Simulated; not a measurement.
We consider rock-salt LaN, described by r²SCAN+rVV10 (plane waves, PAW).

Run with plane-wave cutoff 500 eV, 14×14×14 k mesh, Fermi–Dirac smearing 0.05 eV, scalar-relativistic PAW data made under PBE.

Cell (relaxed at this level):

```cif
data_La4N4
_chemical_formula_sum 'La4 N4'
_space_group_name_H-M_alt 'Fm-3m'
_space_group_IT_number 225
_space_group_name_Hall '-F 4 2 3'
_cell_length_a 5.28950
_cell_length_b 5.28950
_cell_length_c 5.28950
_cell_angle_alpha 90.000
_cell_angle_beta 90.000
_cell_angle_gamma 90.000
loop_
_atom_site_label
_atom_site_type_symbol
_atom_site_symmetry_multiplicity
_atom_site_Wyckoff_symbol
_atom_site_fract_x
_atom_site_fract_y
_atom_site_fract_z
_atom_site_occupancy
La1 La 4 a 0.00000 0.00000 0.00000 1
N1 N 4 b 0.50000 0.50000 0.50000 1
```
(The calculation used a cell of 2 atoms; values per cell refer to that cell.)

**Question.** Give the computed band gap.

**Answer.** 
- band gap: 0.13 eV (under three smearing widths, so not firm)

Spin–orbit coupling is not included.

The computed numbers hold no vibrational or temperature effects.
